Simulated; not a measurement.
Worked example: self-consistent single point of Ni3Fe (P4mm, 4 atoms in the cell) in the unnamed code.

Computed with PBE (plane waves, PAW; the unnamed code).

```yaml
crystal:
  lattice:
    - [3.53935, 0.00000, 0.00000]
    - [0.00000, 3.53935, 0.00000]
    - [0.00000, 0.00000, 3.53935]
  atoms:
    - { symbol: Fe, position: [0.00000, 0.00000, 0.01413], spin: 3.0 }
    - { symbol: Ni, position: [0.00000, 0.50000, 0.50000], spin: 0.5 }
    - { symbol: Ni, position: [0.50000, 0.00000, 0.50000], spin: 0.5 }
    - { symbol: Ni, position: [0.50000, 0.50000, 0.00000], spin: 0.5 }
```
(The spins are starting values, not results.)

Reference input (self-consistent single point, DFT, PBE, plane waves, default PAW files): basis.ecutwfc = 420 eV; kpoints.mp_grid.grid = 9 9 9; hamiltonian.xc = pbe; hamiltonian.pseudopotentials = {kind: paw} (the program's default PAW files); magnetization.spin_polarized = true; scf.occupations.method = gaussian; scf.occupations.width = 0.1 eV. This run's input differs from it in these lines:

Unnamed-code input:
```diff
@@ -14,3 +14,3 @@
 kpoints:
-  mp_grid: { grid: [9, 9, 9] }
+  mp_grid: { grid: [15, 15, 15] }
 hamiltonian:
@@ -21,3 +21,3 @@
 scf:
-  occupations: { method: gaussian, width: 0.1 }
+  occupations: { method: gaussian, width: 0.3 }
 output:
```

Log, with long lists cut:

```
SCF iter   1: F=—  HF=-21997.747253 eV  |F-HF|=—  |Δ(HF+E_count)|=         —  Δρ=1.04e-1 (↑3.21e-2 ↓1.04e-1)  dr2=2.63e0  dr2_m=1.48e0  M=5.246 μB ∫|m|=5.475 μB  β_m=0.30  ethr=3.10e-3  ⟨swp⟩=4.3  Hψ=78025  notcnv=0
Mixer restart at iter 1: flushing history
all-band conjugate gradients solve this SCF's bands
preconditioner: auto → Kerker (q_TF=auto, 2.944 Å⁻¹)
spin=Collinear: Kerker preconditioning applied to the charge; magnetization (m = ρ↑ − ρ↓) channel mixes plain (no charge-response kernel on spin).
   [... lines left out ...]
SCF iter  14: F=—  HF=-22000.064862 eV  |F-HF|=—  |Δ(HF+E_count)|=   6.78e-9  Δρ=4.34e-6 (↑3.11e-6 ↓4.34e-6)  dr2=1.84e-8  dr2_m=3.46e-10  M=4.794 μB ∫|m|=5.279 μB  β_m=0.73  ethr=2.90e-10  ⟨swp⟩=2.0  Hψ=38284  notcnv=0  defer=1116
SCF iter  15: F=-22000.064862 eV  HF=-22000.064862 eV  |F-HF|=4.15e-10  |Δ(HF+E_count)|=   3.26e-9  Δρ=1.02e-6 (↑9.13e-7 ↓1.02e-6)  dr2=1.03e-9  dr2_m=3.05e-11  M=4.794 μB ∫|m|=5.279 μB  ethr=2.63e-11  ⟨swp⟩=7.1  Hψ=96357  notcnv=0
SCF 1 converged in 15 iterations: F = -22000.064862 eV  dr2 = 1.03e-9
Magnetization: 4.7942 μB (37.3971 up, 32.6029 down)
Absolute magnetization: 5.2822 μB (∫|ρ↑−ρ↓|, with the PAW one-centre terms)
Spin contamination: 0.1057 ħ² per cell (⟨S²⟩ above its minimum at these occupations)
Per-site moments (μB) at R_I (Å): [(2.880521211939197, 1.017883376436933), (0.6884994369676497, 1.017883376436933), (0.6884994369676494, 1.017883376436933), (0.6846666791188126, 1.0323630842219507)]
Free energy (F): -22000.064862 eV
Internal energy: -21999.924431 eV  (E = F + TS)
E sigma→0 (E₀):  -21999.994646 eV
Entropy (-TS):   -0.140431 eV (-35.108 meV/atom)
Fermi energy:    18.362527 eV
--- Forces (eV/Å), atoms counted from 1 ---
  atom   1  Fe     0.00000000     0.00000000    -0.38495637
  atom   2  Ni    -0.00000000     0.00000000     0.17934923
   [... lines left out ...]
  atom   4  Ni     0.00000000     0.00000000     0.02625664
--- Stress (GPa, compression-positive) ---
        1.088559       0.000000       0.000000
        0.000000       1.088559       0.000000
        0.000000       0.000000       1.100309
  P = ⅓ Tr σ = 1.0925 GPa (10.925 kbar)
  The stress holds the Pulay correction. Without it, at fixed plane waves, as pw.x and ABINIT print it: P = 1.0249 GPa
```

The run converged in 15 iterations. Against the reference run the free energy falls by 17.1 meV/atom, the pressure hardly changes (1.03 to 1.09 GPa), the largest force hardly changes (0.379 to 0.385 eV/Å) and the size of the net moment stays at 1.20 μB/atom.

The starting cell has typed, rounded lattice constants, without a prior relaxation at this level. Its lattice was rescaled by up to half a per cent. One atom was moved a little off its site on purpose. The magnetic order is the one reached from the typed start; others were not searched systematically. The unnamed code's pressure includes its estimate of the finite-basis (Pulay) stress.

Cost on one core of a shared machine: roughly 3 min.
